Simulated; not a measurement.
Start from a 10-atom supercell of LaAlO$_{3}$ (space group R-3c, No. 167; a = 5.412 Å, c = 13.193 Å (hexagonal axes)) at its relaxed geometry.

Method: Kohn–Sham DFT with the PBE functional, run with PAW and 420 eV plane waves, no spin-orbit coupling, earlier PAW set.

For the base:

The pressure comes out as 0.0 GPa.

Modification: a neutral O on a La site (antisite), atoms relaxed at fixed cell, starting from a slightly rattled geometry.

Task: What happens to the shift of the substituted atom off its lattice site, pressure and largest displacement of a host atom from its site in the perfect cell?

Result: The shift of the substituted atom off its lattice site amounts to 0.43 Å; the pressure goes from zero to -4.7 GPa; the largest displacement of a host atom from its site in the perfect cell is 0.22 Å.

The magnetic state is the one reached from the starting moments; the real material's order can differ, and small cells can't hold many antiferromagnetic ones. The cell is small, so the values are those of an ordered compound at a high defect concentration; dilute-limit values will differ. The mesh was chosen for an insulator and is coarse for the gapless case. The defect cell is spin-polarised and ends with 5.0 μB.
